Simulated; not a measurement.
# A computed series for PbTiO3: response to strain

The parent structure is PbTiO3 (space group P4mm, No. 99; a = 3.842 Å, c = 4.487 Å). Axes: x, y, z lie along a, b, c of the conventional cell.

Strains are applied to the cell and any free atomic positions relax; under biaxial strain the out-of-plane vector relaxes too; under stress the whole cell relaxes.

Calculations: r2SCAN (PAW, no SOC).

```tsv
case	volume per atom	band gap	gap character	width of the top valence band
base	13.25 Å³	2.15 eV	indirect, X → Z	1.61 eV
biaxial strain −0.61 %, plane normal [001], relaxed out of plane	13.30 Å³	2.16 eV	indirect, X → Z	1.63 eV
biaxial strain +0.36 %, plane normal [001], relaxed out of plane	13.20 Å³	2.14 eV	indirect, X → Z	1.59 eV
isotropic strain −4.18 %	11.65 Å³	1.82 eV	indirect, X → Z	2.04 eV
isotropic strain −0.83 %	12.92 Å³	2.10 eV	indirect, X → Z	1.68 eV
uniaxial stress, 8 GPa tension along x	13.02 Å³	2.01 eV	indirect, X → Γ	–
uniaxial stress, 8 GPa compression along z	12.18 Å³	1.87 eV	indirect, Z → Γ	1.49 eV
```

Spin-orbit coupling, missing from the scalar runs, can matter with Pb. Stability under load was not tested beyond the relaxation. All final runs are without spin polarisation. k-point labels follow each cell's own Brillouin zone.
